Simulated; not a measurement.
The parent structure is ZnO in the wurtzite structure (space group P6_3mc, No. 186; a = 3.279 Å, c = 5.294 Å). Axes: x lies along a and z along c of the hexagonal cell.

Calculations: DFT with PBE, PAW potentials and a 420 eV plane-wave cutoff, without spin-orbit coupling.

One thing is altered: uniaxial strain ε_xx = −3.00 %, all other strain components held at zero; the atoms relax in the strained cell.

Question: Predict the stress tensor and what it implies for the stiffness.

Answer: Stress of the strained cell less that of the base (GPa, compression positive):
```
   5.84    0.00    0.00
   0.00    3.47    0.00
   0.00    0.00    3.00
```

Then −Δσ_ii/ε with ε = -0.0300 gives secant stiffness values (nonlinear terms included at this strain): C11 ≈ 195 GPa, C12 ≈ 116 GPa and C13 ≈ 100 GPa.

As a check, the harmonic strain energy −½ V₀ Δσ:ε is 6.7 meV/atom; the computed energy rise is 6.7 meV/atom.

No phonon test of stability was made.
